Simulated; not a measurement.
Worked sum: energy of configuration A over configuration B

This concerns the energy of configuration A over configuration B. The value is E(A) − E(B).

A: a supercell of 64 sites of BP (zinc blende, F-43m) with Mg off the lattice sites (4 B at 2.09 Å and 6 P at 2.39 Å); spin state with PBE: run without spin.

B: a supercell of 64 sites of BP (zinc blende, F-43m) with Mg off the lattice sites (4 P at 2.18 Å and 6 B at 2.34 Å); spin state with PBE: run without spin.

Method: PAW, neutral cells at 0 K with nuclei at rest, on structures from PBE. The program runs with its default PAW set. Larger cells are relaxed from a start prepared with the learned potential CHGNet, on a coarser mesh till forces fall under 0.03 eV/Å, which some starts already meet. A dispersion term (D3(BJ), or D4 for r2SCAN) was computed beside these levels and is taken off wherever the name lacks it. Cell A has symmetry P-43m within 0.02 Å and got no random move, so less symmetric positions, which may lie lower, weren't tried. Cell B has symmetry P-43m within 0.02 Å and got no random move, so less symmetric positions, which may lie lower, weren't tried.

Total energies of the cells in eV, at zero smearing width. They compare only within one column; the weights balance every element.

```tsv
cell	atoms	weight	PBE
A: BP:Mg_i	65	+1	-31116.18465
B: BP:Mg_i	65	−1	-31114.95425
```

PBE: (-31116.18465) − (-31114.95425) = -1.230 eV.

What follows from the PBE value: With equal degeneracies and no entropy terms, the ratio of A to B in equilibrium is exp(−ΔE/k_BT) with ΔE = -1.230 eV: 4.6×10^20 at 300 K and 1.6×10^6 at 1000 K.
